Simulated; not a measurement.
Consider this model of zinc-blende BP, B vacancy. The frame is taken from a snapshot of dynamics held at 250 K (mean kinetic temperature of the stretch 261 K), run with the CHGNet potential and a short-range wall. The name is that of the starting crystal, which the dynamics can distort; the cell is held at a set size, which can lie a per cent or two off the relaxed lattice, and any defect was built in by hand and is neutral. The stretch lasted under a few ps.

```yaml
crystal:
  lattice:
    - [9.05507, 0.00000, 0.00000]
    - [0.00000, 9.05507, 0.00000]
    - [0.00000, 0.00000, 9.05507]
  atoms:
    - { symbol: B, position: [0.99468, 0.00133, 0.01468] }
    - { symbol: P, position: [0.11830, 0.12352, 0.36120] }
    - { symbol: P, position: [0.12463, 0.35262, 0.14583] }
    - { symbol: B, position: [0.25592, 0.99533, 0.23608] }
    - { symbol: P, position: [0.37925, 0.13515, 0.11667] }
    - { symbol: B, position: [0.25030, 0.26124, 0.99678] }
    - { symbol: P, position: [0.36836, 0.37592, 0.36838] }
    - { symbol: B, position: [0.00717, 0.00111, 0.49305] }
    - { symbol: P, position: [0.11772, 0.13983, 0.88818] }
    - { symbol: B, position: [0.00612, 0.24709, 0.75516] }
    - { symbol: P, position: [0.11458, 0.36462, 0.62495] }
    - { symbol: B, position: [0.23794, 0.00688, 0.74785] }
    - { symbol: P, position: [0.37228, 0.13469, 0.62590] }
    - { symbol: B, position: [0.23288, 0.24744, 0.49033] }
    - { symbol: P, position: [0.37221, 0.39052, 0.87354] }
    - { symbol: B, position: [0.00465, 0.48919, 0.01366] }
    - { symbol: P, position: [0.12564, 0.62306, 0.37773] }
    - { symbol: B, position: [0.00036, 0.73681, 0.23850] }
    - { symbol: P, position: [0.13389, 0.85305, 0.11525] }
    - { symbol: B, position: [0.25433, 0.50877, 0.23372] }
    - { symbol: P, position: [0.38026, 0.62292, 0.11428] }
    - { symbol: B, position: [0.26418, 0.75208, 0.98461] }
    - { symbol: P, position: [0.38148, 0.87372, 0.37391] }
    - { symbol: B, position: [0.00114, 0.49270, 0.49546] }
    - { symbol: P, position: [0.11356, 0.62807, 0.87897] }
    - { symbol: B, position: [0.98887, 0.75443, 0.74729] }
    - { symbol: P, position: [0.11665, 0.87866, 0.62909] }
    - { symbol: B, position: [0.24750, 0.49163, 0.74352] }
    - { symbol: P, position: [0.37664, 0.62089, 0.62968] }
    - { symbol: B, position: [0.25117, 0.75447, 0.50618] }
    - { symbol: P, position: [0.38257, 0.87704, 0.87704] }
    - { symbol: B, position: [0.49546, 0.00374, 0.98695] }
    - { symbol: P, position: [0.62469, 0.11990, 0.37443] }
    - { symbol: B, position: [0.50104, 0.24827, 0.23508] }
    - { symbol: P, position: [0.63095, 0.38573, 0.14297] }
    - { symbol: B, position: [0.73360, 0.00142, 0.24725] }
    - { symbol: P, position: [0.87343, 0.12785, 0.13162] }
    - { symbol: B, position: [0.76308, 0.26616, 0.01473] }
    - { symbol: P, position: [0.90317, 0.34841, 0.37552] }
    - { symbol: B, position: [0.50012, 0.00935, 0.49511] }
    - { symbol: P, position: [0.64786, 0.13961, 0.87798] }
    - { symbol: B, position: [0.50456, 0.26096, 0.75660] }
    - { symbol: P, position: [0.61998, 0.38180, 0.62509] }
    - { symbol: B, position: [0.75406, 0.00379, 0.75226] }
    - { symbol: P, position: [0.87239, 0.11395, 0.60890] }
    - { symbol: B, position: [0.74889, 0.25636, 0.50194] }
    - { symbol: P, position: [0.87657, 0.37563, 0.88216] }
    - { symbol: B, position: [0.51659, 0.50002, 0.99764] }
    - { symbol: P, position: [0.61720, 0.61857, 0.37993] }
    - { symbol: B, position: [0.49089, 0.75004, 0.24357] }
    - { symbol: P, position: [0.62093, 0.86515, 0.11432] }
    - { symbol: B, position: [0.75847, 0.48761, 0.27673] }
    - { symbol: P, position: [0.87234, 0.61513, 0.11706] }
    - { symbol: B, position: [0.75781, 0.76109, 0.00160] }
    - { symbol: P, position: [0.85875, 0.87277, 0.38795] }
    - { symbol: B, position: [0.48725, 0.49728, 0.49882] }
    - { symbol: P, position: [0.63683, 0.62804, 0.86003] }
    - { symbol: B, position: [0.51131, 0.74047, 0.74217] }
    - { symbol: P, position: [0.61976, 0.89007, 0.62560] }
    - { symbol: B, position: [0.75035, 0.49349, 0.74735] }
    - { symbol: P, position: [0.86999, 0.62387, 0.62559] }
    - { symbol: B, position: [0.74141, 0.74765, 0.50577] }
    - { symbol: P, position: [0.87293, 0.89222, 0.88602] }
```

Calculation: PBE, scalar-relativistic without spin-orbit coupling (plane waves to 420 eV, PAW). Sampling: a 2×2×2 Γ-centred mesh; Fermi-Dirac width 0.01 eV; collinear spin, started from moments on atoms next to the defect (it ended at a net 0.3 μB; no other start was tried, so the spin state can be metastable).

Task: What static pressure (without the ions' kinetic part) does the frame have on this sampling and cutoff?

Result: 2.18 GPa

Task: List the forces that the calculation returns.

Result: 
```json
[
 {"atom": "B1", "Fx": "1.78", "Fy": "0.43", "Fz": "-0.56"},
 {"atom": "P2", "Fx": "0.68", "Fy": "-0.59", "Fz": "-0.53"},
 {"atom": "P3", "Fx": "-0.08", "Fy": "1.99", "Fz": "-1.04"},
 {"atom": "B4", "Fx": "-0.46", "Fy": "0.22", "Fz": "0.59"},
 {"atom": "P5", "Fx": "-0.93", "Fy": "-1.84", "Fz": "-0.94"},
 {"atom": "B6", "Fx": "0.44", "Fy": "-0.21", "Fz": "0.70"},
 {"atom": "P7", "Fx": "-0.04", "Fy": "-0.40", "Fz": "-0.35"},
 {"atom": "B8", "Fx": "-1.64", "Fy": "-0.84", "Fz": "-0.32"},
 {"atom": "P9", "Fx": "1.17", "Fy": "-2.64", "Fz": "-0.66"},
 {"atom": "B10", "Fx": "-2.74", "Fy": "-0.01", "Fz": "-0.60"},
 {"atom": "P11", "Fx": "1.52", "Fy": "1.39", "Fz": "-0.24"},
 {"atom": "B12", "Fx": "1.21", "Fy": "0.11", "Fz": "1.11"},
 {"atom": "P13", "Fx": "-0.31", "Fy": "-0.66", "Fz": "-0.18"},
 {"atom": "B14", "Fx": "1.36", "Fy": "0.40", "Fz": "0.14"},
 {"atom": "P15", "Fx": "1.26", "Fy": "-1.82", "Fz": "0.81"},
 {"atom": "B16", "Fx": "0.00", "Fy": "0.14", "Fz": "-0.95"},
 {"atom": "P17", "Fx": "0.38", "Fy": "0.22", "Fz": "-0.94"},
 {"atom": "B18", "Fx": "-0.38", "Fy": "0.59", "Fz": "1.62"},
 {"atom": "P19", "Fx": "-0.85", "Fy": "2.87", "Fz": "1.09"},
 {"atom": "B20", "Fx": "-0.89", "Fy": "-1.47", "Fz": "1.97"},
 {"atom": "P21", "Fx": "0.11", "Fy": "0.54", "Fz": "-0.42"},
 {"atom": "B22", "Fx": "-1.58", "Fy": "-1.77", "Fz": "0.98"},
 {"atom": "P23", "Fx": "-1.38", "Fy": "0.78", "Fz": "0.29"},
 {"atom": "B24", "Fx": "0.02", "Fy": "0.58", "Fz": "0.98"},
 {"atom": "P25", "Fx": "1.70", "Fy": "-0.82", "Fz": "-1.13"},
 {"atom": "B26", "Fx": "0.19", "Fy": "0.03", "Fz": "1.23"},
 {"atom": "P27", "Fx": "1.17", "Fy": "-0.31", "Fz": "-0.56"},
 {"atom": "B28", "Fx": "-1.08", "Fy": "1.54", "Fz": "0.41"},
 {"atom": "P29", "Fx": "-1.26", "Fy": "0.65", "Fz": "-0.87"},
 {"atom": "B30", "Fx": "-0.16", "Fy": "-0.33", "Fz": "-0.30"},
 {"atom": "P31", "Fx": "-0.87", "Fy": "0.13", "Fz": "-3.49"},
 {"atom": "B32", "Fx": "2.47", "Fy": "1.04", "Fz": "1.45"},
 {"atom": "P33", "Fx": "-0.56", "Fy": "2.72", "Fz": "-0.71"},
 {"atom": "B34", "Fx": "0.23", "Fy": "0.62", "Fz": "2.73"},
 {"atom": "P35", "Fx": "0.23", "Fy": "-1.21", "Fz": "-1.82"},
 {"atom": "B36", "Fx": "1.74", "Fy": "-1.12", "Fz": "-0.08"},
 {"atom": "P37", "Fx": "-0.22", "Fy": "-0.80", "Fz": "1.28"},
 {"atom": "B38", "Fx": "-1.07", "Fy": "-0.98", "Fz": "0.07"},
 {"atom": "P39", "Fx": "-2.26", "Fy": "1.15", "Fz": "-0.51"},
 {"atom": "B40", "Fx": "-1.03", "Fy": "-0.63", "Fz": "1.02"},
 {"atom": "P41", "Fx": "-2.82", "Fy": "-0.53", "Fz": "0.07"},
 {"atom": "B42", "Fx": "-0.47", "Fy": "-0.54", "Fz": "-0.31"},
 {"atom": "P43", "Fx": "0.29", "Fy": "-0.89", "Fz": "-0.55"},
 {"atom": "B44", "Fx": "-0.17", "Fy": "0.45", "Fz": "-0.41"},
 {"atom": "P45", "Fx": "0.67", "Fy": "1.92", "Fz": "2.51"},
 {"atom": "B46", "Fx": "0.18", "Fy": "-1.20", "Fz": "-0.57"},
 {"atom": "P47", "Fx": "1.02", "Fy": "0.26", "Fz": "-1.36"},
 {"atom": "B48", "Fx": "-0.82", "Fy": "1.05", "Fz": "-0.04"},
 {"atom": "P49", "Fx": "0.55", "Fy": "0.84", "Fz": "-0.19"},
 {"atom": "B50", "Fx": "1.54", "Fy": "-0.89", "Fz": "0.23"},
 {"atom": "P51", "Fx": "-0.85", "Fy": "2.05", "Fz": "1.35"},
 {"atom": "B52", "Fx": "0.24", "Fy": "0.94", "Fz": "-1.54"},
 {"atom": "P53", "Fx": "-0.09", "Fy": "0.41", "Fz": "2.29"},
 {"atom": "B54", "Fx": "-0.45", "Fy": "-2.14", "Fz": "-1.04"},
 {"atom": "P55", "Fx": "2.09", "Fy": "0.11", "Fz": "-3.23"},
 {"atom": "B56", "Fx": "0.94", "Fy": "-0.13", "Fz": "0.01"},
 {"atom": "P57", "Fx": "0.08", "Fy": "-0.13", "Fz": "2.54"},
 {"atom": "B58", "Fx": "-1.42", "Fy": "2.07", "Fz": "0.35"},
 {"atom": "P59", "Fx": "0.49", "Fy": "-1.81", "Fz": "0.38"},
 {"atom": "B60", "Fx": "0.89", "Fy": "0.53", "Fz": "0.16"},
 {"atom": "P61", "Fx": "0.33", "Fy": "-0.38", "Fz": "-0.52"},
 {"atom": "B62", "Fx": "-0.60", "Fy": "0.05", "Fz": "0.27"},
 {"atom": "P63", "Fx": "0.50", "Fy": "-1.72", "Fz": "-1.68"}
]
```
(forces in eV/Å)
